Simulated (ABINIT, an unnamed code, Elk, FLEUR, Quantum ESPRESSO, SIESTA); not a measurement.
CsBr (Pm-3m, 2 atoms in the cell) computed with different codes at matched settings

Self-consistent single point.

```yaml
crystal:
  lattice:
    - [4.33816, 0.00000, 0.00000]
    - [0.00000, 4.33816, 0.00000]
    - [0.00000, 0.00000, 4.33816]
  atoms:
    - { symbol: Cs, position: [0.00000, 0.00000, 0.00000] }
    - { symbol: Br, position: [0.50000, 0.50000, 0.50000] }
```

Shared settings, as the unnamed code writes them: kpoints.mp_grid.grid = 6 6 6; magnetization.spin_orbit = true; scf.occupations.method = fixed. Potentials and cutoffs stand in the table.

```json
[
 {"code": "Quantum ESPRESSO", "model": "PBE, spin-orbit coupling, PseudoDojo fully relativistic norm-conserving (PBE) pseudopotentials", "pressure (GPa)": "0.46", "gap on the mesh (eV)": "4.220", "cutoff": "50 Ry"},
 {"code": "SIESTA", "model": "GGA PBE with spin-orbit coupling, numerical atomic orbitals DZP, PseudoDojo PBE fully relativistic norm-conserving potentials (rewritten from UPF to PSML)", "pressure (GPa)": "–", "gap on the mesh (eV)": "4.051", "cutoff": "grid 400 Ry"},
 {"code": "Elk", "model": "PBE, spin-orbit coupling in second variation, all-electron FP-LAPW, Elk's shipped species files, default APW+lo basis", "pressure (GPa)": "–", "gap on the mesh (eV)": "4.257", "cutoff": "default"},
 {"code": "unnamed code", "model": "PBE with spin-orbit coupling, PAW files", "pressure (GPa)": "0.47", "gap on the mesh (eV)": "4.220", "cutoff": "420 eV"},
 {"code": "FLEUR", "model": "PBE, all-electron FLAPW (FLEUR), scalar-relativistic valence with spin-orbit coupling in second variation", "pressure (GPa)": "–", "gap on the mesh (eV)": "4.300", "cutoff": "Kmax 3.8 1/bohr"},
 {"code": "ABINIT", "model": "PBE, spin-orbit coupling, PAW (JTH v2.0 PBE PAW)", "pressure (GPa)": "0.37", "gap on the mesh (eV)": "4.208", "cutoff": "21 Ha"}
]
```

A dash marks a value that a program does not give, or that is left out as unsure.

Gaps are read on the mesh.

The spread over the programs that give each value: pressure within 0.10 GPa; gap on the mesh within 0.249 eV.

SIESTA uses small atom-centred bases, whose incompleteness enters pressures, forces and empty levels differently from a plane-wave cutoff. Elk and FLEUR treat all electrons, but the usual bases taken here (sphere radii, linearisation, local orbitals, empty states) were not tested for convergence, so the values are no reference for the others. In the gap, SIESTA (by 0.169) lies more than 0.12 eV from the median of the plane-wave programs.

The starting cell comes from a database of computed structures (which also holds hypothetical and non-ambient phases and stackings), without a prior relaxation at this level. Its lattice was rescaled by a random factor within 2.5 % of one.

Keys are those of the unnamed code.
